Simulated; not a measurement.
Take BN in the zinc blende structure (space group F-43m, No. 216; a = 3.605 Å) as the base. Axes: x, y, z lie along the cube axes.

One thing is altered: tensile biaxial strain of 1.78 % in the plane normal to [001], as in epitaxy on a mismatched substrate; the out-of-plane cell vector and the atoms relax.

Levels (PAW, earlier PAW set): PBEsol (420 eV, no SOC); r2SCAN (500 eV, no spin-orbit coupling).

The geometry is relaxed with PBEsol.

| Item | Result |
|---|---|
| PBEsol smallest direct gap | 8.40 eV |
| PBEsol electron mass | 0.86 mₑ along k, 0.30 mₑ across (at M) |
| PBEsol hole mass | 0.51 mₑ (at Γ) |
| PBEsol gap character | indirect, Γ → M |

### Question
Predict the smallest direct gap, electron mass, hole mass and gap character from r2SCAN.

### Answer
The smallest direct gap goes up by 0.78 eV (8.40 eV → 9.18 eV); the electron mass changes from 0.86 mₑ along k, 0.30 mₑ across (at M) to 0.84 mₑ along k, 0.30 mₑ across (at M); the hole mass changes from 0.51 mₑ (at Γ) to 0.48 mₑ out of plane, 0.51 mₑ in plane (at Γ); the gap character is still indirect, Γ → M.

Single points use the geometry relaxed with PBEsol. Effective masses come from finite differences of ±0.01 Å⁻¹. Along k means along the line from Γ to the band edge. No phonon test of stability was made. k-point labels follow each cell's own Brillouin zone.
